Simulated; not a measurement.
**By hand: formation energy of the neutral V_Nb in NbN (rock salt, Fm-3m)**

This concerns the formation energy of the neutral V_Nb in NbN (rock salt, Fm-3m). Reaction: 32 NbN (rock salt) → cell A + Nb (bcc).

A: a supercell of 64 sites of NbN (rock salt, Fm-3m) with one empty Nb site amid 6 N; atoms over 4.5 Å from these centres sit 0.13 Å off their sites on average, so the host itself has distorted; partly filled levels (a metallic host or states in the gap) with PBE; an odd number of electrons; spin state with PBE: no moments.

Method: PAW, neutral cells at 0 K with nuclei at rest, on structures from PBE. The program runs with its default PAW set. Larger cells are relaxed from a start prepared with the learned potential CHGNet, on a coarser mesh till forces fall under 0.03 eV/Å, which some starts already meet. A dispersion term (D3(BJ), or D4 for r2SCAN) was computed beside these levels and is taken off wherever the name lacks it. Space groups of crystals are read within 0.01 Å. The d electrons get no Hubbard U. Mesh and cell size may move defect energies by 0.1 eV or more. The value holds for the reservoirs listed; other chemical potentials shift it. The host distorts throughout a defect's cell, so the value holds the energy of that distortion too. Cell A has symmetry Pm within 0.02 Å and got no random move, so less symmetric positions, which may lie lower, weren't tried. The ideal host is held by its symmetry; this phase can be unstable at 0 K, and cells of lower symmetry may take up part of its distortion.

Total energies of the cells in eV, at zero smearing width. They compare only within one column; the weights balance every element.

```json
[
 {"cell": "A: NbN:V_Nb", "atoms": "63", "weight": "+1", "PBE": "-153471.71446"},
 {"cell": "Nb (bcc)", "atoms": "1", "weight": "+1", "PBE": "-4552.28421"},
 {"cell": "NbN (rock salt)", "atoms": "64", "weight": "−1", "PBE": "-158021.76513"}
]
```

PBE: (-153471.71446) + (-4552.28421) − (-158021.76513) = -2.234 eV.

What follows from the PBE value: The value above is the Nb-rich limit, with Nb (bcc) as reservoir. The host forms with -0.96 eV/atom at this level, so before it gives way to its other element Δμ(Nb) can go down to -0.96 × 2 = -1.92 eV (other compounds may narrow the range). The defect releases 1 Nb, so the Nb-poor limit is -2.23 + 1 × (-1.92) = -4.15 eV.
